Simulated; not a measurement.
## Zone-centre phonon calculation of TePt (R-3m, 4 atoms in the cell) at several settings

```
TePt
1.0
    1.98150     1.14402     6.66000
   -1.98150     1.14402     6.66000
    0.00000    -2.28804     6.66000
Pt Te
2 2
Cartesian
  0.00000   0.00000   7.39260
  0.00000   0.00000  12.58740
  0.00000   0.00000   1.95804
  0.00000   0.00000  18.02196
```

Base: PBEsol, default PAW files made with PBE. Its settings: kpoints.mp_grid.grid = 5 5 5; hamiltonian.xc = pbesol; hamiltonian.pseudopotentials = {kind: paw} (the program's default PAW files); scf.occupations.method = methfessel_paxton; scf.occupations.width = 0.05 eV. Starting volume 22.65 Å³ per atom.

Each line gives the change from the base single point and the result:

- hamiltonian.xc: pbesol → lda; phonons.method: default → dfpt [DFT, LDA (PW92), plane waves, default PAW files made with PBE]: zone-centre frequencies (cm⁻¹; negative means imaginary) 0, 0, 0, 84, 84, 117, 155, 158, 158, 172, 172, 173.
- hamiltonian.xc: pbesol → lda; scf.convergence.dr2_threshold: default (1e-07 eV in the single point, 1e-11 eV in the phonon run above) → 0.0001 eV; phonons.method: default → dfpt [DFT, LDA (PW92), plane waves, default PAW files made with PBE]: zone-centre frequencies (cm⁻¹; negative means imaginary) 0, 0, 0, 84, 84, 117, 155, 158, 158, 172, 172, 173.

The starting cell comes from a database of published, mostly measured structures (it also holds non-ambient and calculated ones), without a prior relaxation at this level. Spin polarisation is off.

Frequencies belong to this unrelaxed cell. It is a metal at this level, so no LO-TO splitting arises.

Keys are those of the program.
